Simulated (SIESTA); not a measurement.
A self-consistent single point of KMnF₃ (Pm-3m, 5 atoms in the cell) with SIESTA

Method of the run: LDA PW92, numerical atomic orbitals DZP, PseudoDojo LDA standard norm-conserving potentials (rewritten from UPF to PSML) in SIESTA.

This input was run:

```
# files in the folder: K.psml Mn.psml F.psml (PseudoDojo LDA standard)
SystemName  KMnF3
SystemLabel siesta

NumberOfAtoms                5
NumberOfSpecies              3
%block ChemicalSpeciesLabel
  1 19 K
  2 25 Mn
  3 9 F
%endblock ChemicalSpeciesLabel
LatticeConstant              1.0 Ang
%block LatticeVectors
     4.182680000    0.000000000    0.000000000
     0.000000000    4.182680000    0.000000000
     0.000000000    0.000000000    4.182680000
%endblock LatticeVectors
AtomicCoordinatesFormat      Bohr
%block AtomicCoordinatesAndAtomicSpecies
     3.952059833    3.952059833    3.952059833  1
     0.000000000    0.000000000    0.000000000  2
     3.952059833    0.000000000    0.000000000  3
     0.000000000    3.952059833    0.000000000  3
     0.000000000    0.000000000    3.952059833  3
%endblock AtomicCoordinatesAndAtomicSpecies

XC.functional                LDA
XC.authors                   PW92
PAO.BasisSize                DZP
PAO.EnergyShift              0.005 Ry
MeshCutoff                   350 Ry
%block kgrid.MonkhorstPack
    4   0   0  0.0
    0   4   0  0.0
    0   0   4  0.0
%endblock kgrid.MonkhorstPack
OccupationFunction           FD
ElectronicTemperature        0.02 eV
Spin                         polarized
%block DM.InitSpin
  1 +0.00
  2 +4.00
  3 +0.00
  4 +0.00
  5 +0.00
%endblock DM.InitSpin

MaxSCFIterations             150
SCF.Mixer.Method             Pulay
SCF.Mixer.Weight             0.1
SCF.Mixer.History            8
SCF.DM.Tolerance             1.0E-05
Diag.ParallelOverK           true
WriteForces                  true
Charge.Mulliken              end
```

Log, with long lists cut:

```
reinit: Reading from file input.fdf

reinit: System Name: KMnF3
reinit: System Label: siesta

NOTE on units for spin output:
{S} is the spin magnetic moment, in units of the Bohr magneton,
assuming a g-factor for the electron spin of exactly 2.
The spin magnetic moment is then numerically equal to the charge inbalance,
in units of electrons, between the spin-up and -down channels.

coor:   Atomic-coordinates input format  =     Cartesian coordinates
coor:                                            (in Bohr units)

siesta: Atomic coordinates (Bohr) and species
siesta:      3.95206   3.95206   3.95206  1        1
siesta:      0.00000   0.00000   0.00000  2        2
siesta:      3.95206   0.00000   0.00000  3        3
siesta:      0.00000   3.95206   0.00000  3        4
siesta:      0.00000   0.00000   3.95206  3        5

siesta: System type = bulk

initatomlists: Number of atoms, orbitals, and projectors:      5    67    75

siesta: ******************** Simulation parameters ****************************
redata: Spin configuration                          = collinear
redata: Time-Reversal Symmetry                      = T
redata: Number of Atomic Species                    =        3
redata: Mesh Cutoff                                 =   350.0000 Ry
redata: Net charge of the system                    =     0.0000 |e|
redata: Min. number of SCF Iter                     =        0
redata: Max. number of SCF Iter                     =      150
redata: SCF convergence failure will abort job
redata: SCF mix quantity                            = Hamiltonian
redata: Mix DM or H after convergence               =   F
redata: Recompute H after scf cycle                 =   F
redata: Mix DM in first SCF step                    =   T
redata: No kicks to SCF
redata: DM Mixing Weight for Kicks                  =     0.5000
redata: Require Harris convergence for SCF          =   F
   [... lines left out ...]
diag: Used triangular part                          = Lower
diag: Absolute tolerance                            =  0.100E-15
diag: Orthogonalization factor                      =  0.100E-05
diag: Memory factor                                 =  1.0000

superc: Internal auxiliary supercell:     5 x     5 x     5  =     125
superc: Number of atoms, orbitals, and projectors:    625   8375   9375

                        Single-point calculation

superc: Internal auxiliary supercell:     5 x     5 x     5  =     125
superc: Number of atoms, orbitals, and projectors:    625   8375   9375

outcell: Unit cell vectors (Ang):
        4.182680    0.000000    0.000000
        0.000000    4.182680    0.000000
        0.000000    0.000000    4.182680

outcell: Cell vector modules (Ang)   :    4.182680    4.182680    4.182680
outcell: Cell angles (23,13,12) (deg):     90.0000     90.0000     90.0000
outcell: Cell volume (Ang**3)        :     73.1752
new_DM -- step:     1
Initializing Density Matrix...

Attempting to read DM from file... Failed...
DM filled with atomic data (user-defined):

InitMesh: MESH = 48 x 48 x 48 = 110592
InitMesh: Mesh cutoff (required, used) =   350.000   363.978 Ry

stepf: Fermi-Dirac step function
        iscf     Eharris(eV)        E_KS(eV)     FreeEng(eV)     dDmax    Ef(eV) dHmax(eV)
   scf:    1    -5778.882074    -5781.141853    -5781.144898  0.805520 -2.829892  9.590852
     spin moment: {S} , |S| = {        0.0        0.0    4.96764 }     4.96764
   scf:    2    -5784.577615    -5782.982786    -5782.984417  0.089474 -3.366414  6.143491
     spin moment: {S} , |S| = {        0.0        0.0    4.96877 }     4.96877
   scf:    3    -5785.201467    -5784.440210    -5784.440210  0.157051 -4.031070  1.107783
     spin moment: {S} , |S| = {        0.0        0.0    5.00000 }     5.00000
   scf:    4    -5784.483577    -5784.476262    -5784.476262  0.031748 -4.145906  0.650580
     spin moment: {S} , |S| = {        0.0        0.0    5.00000 }     5.00000
   scf:    5    -5784.490851    -5784.487781    -5784.487781  0.035129 -4.183142  0.204645
     spin moment: {S} , |S| = {        0.0        0.0    5.00000 }     5.00000
   scf:    6    -5784.460621    -5784.476006    -5784.476006  0.008434 -4.101810  0.471071
   [... lines left out ...]
   scf:    8    -5784.490036    -5784.489992    -5784.489992  0.001624 -4.177251  0.029215
     spin moment: {S} , |S| = {        0.0        0.0    5.00000 }     5.00000
   scf:    9    -5784.490023    -5784.490010    -5784.490010  0.001031 -4.188548  0.011600
     spin moment: {S} , |S| = {        0.0        0.0    5.00000 }     5.00000
   scf:   10    -5784.490024    -5784.490019    -5784.490019  0.000709 -4.192967  0.003890
     spin moment: {S} , |S| = {        0.0        0.0    5.00000 }     5.00000
   scf:   11    -5784.490019    -5784.490019    -5784.490019  0.000287 -4.190695  0.001995
     spin moment: {S} , |S| = {        0.0        0.0    5.00000 }     5.00000
   scf:   12    -5784.490019    -5784.490019    -5784.490019  0.000105 -4.191756  0.000343
     spin moment: {S} , |S| = {        0.0        0.0    5.00000 }     5.00000
   scf:   13    -5784.490019    -5784.490019    -5784.490019  0.000007 -4.191723  0.000160
     spin moment: {S} , |S| = {        0.0        0.0    5.00000 }     5.00000
SCF Convergence by DM+H criterion
max |DM_out - DM_in|         :     0.0000067002
max |H_out - H_in|      (eV) :     0.0001601901
SCF cycle converged after 13 iterations

Using DM_out to compute the final energy and forces

siesta: E_KS(eV) =            -5784.4900

siesta: E_KS - E_eggbox =     -5784.4900

siesta: Atomic forces (eV/Ang):
     1    0.000000    0.000000    0.000000
     2   -0.000000   -0.000000   -0.000000
     3    0.000000   -0.000000   -0.000000
     4   -0.000000    0.000000   -0.000000
     5   -0.000000   -0.000000    0.000000
   Tot    0.000000    0.000000    0.000000
   Max    0.000000
   Res    0.000000    sqrt( Sum f_i^2 / 3N )
   Max    0.000000    constrained

Stress tensor Voigt[x,y,z,yz,xz,xy] (kbar):       52.77       52.77       52.77       -0.00       -0.00       -0.00
(Free)E + p*V (eV/cell)    -5786.9000
Target enthalpy (eV/cell)    -5784.4900

siesta: Program's energy decomposition (eV):
siesta: Ebs     =     -1063.491237
siesta: Eions   =      8834.939658
siesta: Ena     =      1528.935214
siesta: Ekin    =      2940.271821
siesta: Enl     =      -328.129323
siesta: Eso     =         0.000000
siesta: Edftu   =         0.000000
siesta: DEna    =        15.590991
siesta: DUscf   =         1.165280
siesta: DUext   =         0.000000
siesta: Ex      =     -1011.497983
siesta: Ec      =       -95.886360
siesta: Exc     =     -1107.384343
siesta: Eharris =     -5784.490019
siesta: Etot    =     -5784.490019
siesta: FreeEng =     -5784.490019

siesta: Stress tensor (static) (eV/Ang**3):
siesta:     0.032934   -0.000000   -0.000000
siesta:    -0.000000    0.032934   -0.000000
siesta:    -0.000000   -0.000000    0.032934

siesta: Cell volume =         73.175200 Ang**3

siesta: Pressure (static):
siesta:                Solid            Molecule  Units
siesta:          -0.00035870         -0.00035870  Ry/Bohr**3
siesta:          -0.03293388         -0.03293388  eV/Ang**3
siesta:         -52.76589117        -52.76589480  kBar

mulliken: Atomic and Orbital Populations:

mulliken: Spin UP

Species: K
Atom  Qatom  Qorb
               3s      4s      4s      3py     3pz     3px     4py     4pz
   [... lines left out ...]

mulliken: Spin DOWN

   [... lines left out ...]
              0.052

Species: Mn
Atom  Qatom  Qorb
               3s      4s      4s      3py     3pz     3px     4py     4pz
               4px     3dxy    3dyz    3dz2    3dxz    3dx2-y2 3dxy    3dyz
               3dz2    3dxz    3dx2-y2
   2  4.685   0.993   0.196  -0.055   1.000   1.000   1.000   0.086   0.086
              0.086   0.050   0.050   0.112   0.050   0.112  -0.013  -0.013

             -0.021  -0.013  -0.021

Species: F
Atom  Qatom  Qorb
               2s      2s      2py     2pz     2px     2py     2pz     2px
               3Pdxy   3Pdyz   3Pdz2   3Pdxz   3Pdx2-y2
   3  3.706   0.943   0.000   1.046   1.046   0.959  -0.107  -0.107  -0.078
              0.001   0.001   0.001   0.001   0.002
   4  3.706   0.943   0.000   0.959   1.046   1.046  -0.078  -0.107  -0.107
              0.001   0.001   0.001   0.001   0.002
   5  3.706   0.943   0.000   1.046   0.959   1.046  -0.107  -0.078  -0.107
              0.001   0.001   0.002   0.001   0.000

mulliken: Qtot =       20.000

Mulliken Atomic Populations:
Atom #   charge [q] valence [e]      Sz [e]  Species
     1     0.618521    8.381479   -0.013384  K
     2     0.812207   14.187793    4.817157  Mn
     3    -0.476909    7.476909    0.065409  F
     4    -0.476909    7.476909    0.065409  F
     5    -0.476909    7.476909    0.065409  F
 Total    -0.000000                5.000000
```

The run converged in 13 iterations.

The starting cell comes from a database of computed structures (which also holds hypothetical and non-ambient phases and stackings), without a prior relaxation at this level. With one magnetic atom in the cell only a parallel order is possible. Values carry the incompleteness of an atom-centred basis. With a pressure of about -5 GPa the cell is away from its equilibrium volume at this level.
